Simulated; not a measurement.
BaSi2 (model structure, started from the C49 type, Cmcm, No. 63, 6 atoms in the cell): properties by level of theory

| level (code) | volume per atom (Å³/atom) | enthalpy of formation (eV/atom) |
|---|---|---|
| PBE | … | -0.084 |
| PBEsol | 25.03 | -0.145 |
| PBE-D3(BJ) | … | … |

**Question.** Some entries are withheld; supply them.

**Answer.** 
- PBE, volume per atom (Å³/atom): 26.59
- PBE-D3(BJ), volume per atom (Å³/atom): 25.09
- PBE-D3(BJ), enthalpy of formation (eV/atom): -0.130

The program's density-functional and Hartree–Fock values are scalar-relativistic unless marked +SOC, with PAW data made under PBE.

The computed numbers hold no vibrational or temperature effects.

A model structure was made by putting elements into a prototype or built by hand; it is no filed structure, need not be a known phase, and can be a saddle point held by its symmetry.
